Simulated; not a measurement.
Worked example: self-consistent single point of NiO (P1, 4 atoms in the cell) in the unnamed code.

Method: LDA (PW92)+U, harder PAW files (source: dft) made with PBE (plane waves; the unnamed code).

```
NiO
1.0
    4.18000     2.09000     2.09000
    2.09000     4.18000     2.09000
    2.09000     2.09000     4.18000
Ni O
2 2
Direct
  0.99326   0.01107   0.99580
  0.49365   0.50937   0.50001
  0.25684   0.24587   0.24554
  0.75625   0.73369   0.75865
```
Moments meant for the start (each program seeds them in its own way; μB, in the order of the atoms Ni Ni O O): 2.0 -2.0 0.0 0.0.

Reference input (self-consistent single point, DFT, LDA (PW92)+U, plane waves, harder PAW files (source: dft) made with PBE): basis.ecutwfc = 68.4 Ry; kpoints.mp_grid.grid = 6 6 6; hamiltonian.xc = lda; hamiltonian.pseudopotentials = {kind: paw, source: dft}; hamiltonian.hubbard.sites = [{species: Ni, l: d, u_eff: 6.2}] eV; magnetization.spin_polarized = true; scf.occupations.method = gaussian; scf.occupations.width = 0.0037 Ry. This run's input differs from it in these lines:

Unnamed-code input:
```diff
@@ -11,3 +11,3 @@
 basis:
-  ecutwfc: 68.4 Ry
+  ecutwfc: 41.2 Ry
 kpoints:
```

The program printed (abridged):

```
SCF iter   1: F=—  HF=-12652.768315 eV  |F-HF|=—  |Δ(HF+E_count)|=         —  Δρ=2.57e-1 (↑2.57e-1 ↓2.57e-1)  dr2=5.78e1  dr2_m=7.26e0  M=-0.002 μB ∫|m|=1.020 μB  β_m=0.30  ethr=3.10e-3  ⟨swp⟩=4.3  Hψ=24483  notcnv=0  defer=12
all-band conjugate gradients solve this SCF's bands
preconditioner: auto → Kerker (q_TF=auto, 2.855 Å⁻¹)
spin=Collinear: Kerker preconditioning applied to the charge; magnetization (m = ρ↑ − ρ↓) channel mixes plain (no charge-response kernel on spin).
   [... lines left out ...]
iter 20 met the thresholds in force, and the SCF goes on: an eigenvalue changes by 0.63 meV, over its tolerance of 0.50 meV (output.eigenvalues, Limitations)
SCF iter  20: F=-12649.809540 eV  HF=-12649.809540 eV  |F-HF|=7.61e-9  |Δ(HF+E_count)|=   1.40e-6  Δρ=1.10e-5 (↑1.10e-5 ↓1.04e-5)  dr2=4.51e-8  dr2_m=2.03e-8  M=0.000 μB ∫|m|=3.500 μB  β_m=0.76  ethr=2.08e-10  ⟨swp⟩=3.5  Hψ=30010  notcnv=0
SCF iter  21: F=-12649.809540 eV  HF=-12649.809540 eV  |F-HF|=4.56e-9  |Δ(HF+E_count)|=   1.04e-7  Δρ=4.24e-6 (↑3.35e-6 ↓4.24e-6)  dr2=4.48e-9  dr2_m=1.90e-9  M=0.000 μB ∫|m|=3.500 μB  ethr=9.41e-11  ⟨swp⟩=1.9  Hψ=20753  notcnv=0
SCF 1 converged in 21 iterations: F = -12649.809540 eV  dr2 = 4.48e-9
an eigenvalue changed by more than its tolerance at an iteration that met the thresholds in force, so the SCF went on 1 time …
Magnetization: 0.0000 μB (24.0000 up, 24.0000 down)
Absolute magnetization: 3.5013 μB (∫|ρ↑−ρ↓|, with the PAW one-centre terms)
Spin contamination: 1.8906 ħ² per cell (⟨S²⟩ above its minimum at these occupations)
Per-site moments (μB) at R_I (Å): [(1.6120780023557297, 0.8373117364801799), (-1.6159979951429067, 0.8464322484783307), (-0.0037763884778085717, 0.8464322484783307), (0.003906510486142418, 0.8373117364801799)]
Free energy (F): -12649.809540 eV
Internal energy: -12649.809540 eV  (E = F + TS)
E sigma→0 (E₀):  -12649.809540 eV
Fermi energy:    14.328482 eV
   [... lines left out ...]
--- Stress (GPa, compression-positive) ---
       -7.915821      -0.112373      -0.185974
       -0.112343      -7.148213      -0.163789
       -0.185978      -0.163828      -8.018029
  P = ⅓ Tr σ = -7.6940 GPa (-76.940 kbar)
  The stress holds the Pulay correction. Without it, at fixed plane waves, as pw.x and ABINIT print it: P = -63.6851 GPa
Occupation matrices written to occupation_matrices
```

The run converged in 21 iterations. 

The starting cell has typed, rounded lattice constants, without a prior relaxation at this level. Its atoms were displaced at random from the sites of space group no. 225. The magnetic order is the one reached from the typed start; others were not searched systematically. With U or open f shells several self-consistent states can exist. The unnamed code's pressure includes its estimate of the finite-basis (Pulay) stress. Without the estimate this run gives -63.69 GPa. The cutoff lies below the one recommended for these files.

These are the values that this program gave, and no reference: magnets with a U can end in a higher state.

Cost on one core of a shared machine: roughly 60 s.
